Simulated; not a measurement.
BaHCl, pressure series

The reference is BaHCl (space group P4/nmm, No. 129; a = 4.418 Å, c = 7.267 Å).

Cell and atoms are relaxed at each pressure.

Method: PBE, no spin-orbit coupling.

```tsv
pressure (GPa)	volume per atom (Å³/atom)
-2	25.414
-1	?
0	23.644
3	21.858
7	20.226
15	18.123
30	15.855
50	14.101
75	12.701
```

**Question.** Fit the third-order Birch–Murnaghan form P(V) = (3B₀/2)[(V₀/V)^(7/3) − (V₀/V)^(5/3)]·[1 + (3/4)(B₀′ − 4)((V₀/V)^(2/3) − 1)] (squares taken in P) to the rows shown and predict the withheld row.

**Answer.** Least squares on the printed values gives V₀ = 23.637 Å³/atom, B₀ = 32.4 GPa, B₀′ = 4.2; this predicts 24.430 Å³/atom, and the run gives 24.436 Å³/atom, 0.006 higher.

Load acts through the strain it causes; cell and atoms are relaxed under it. No phonon test of stability was made. No other phases were tried under pressure. All final runs are without spin polarisation.
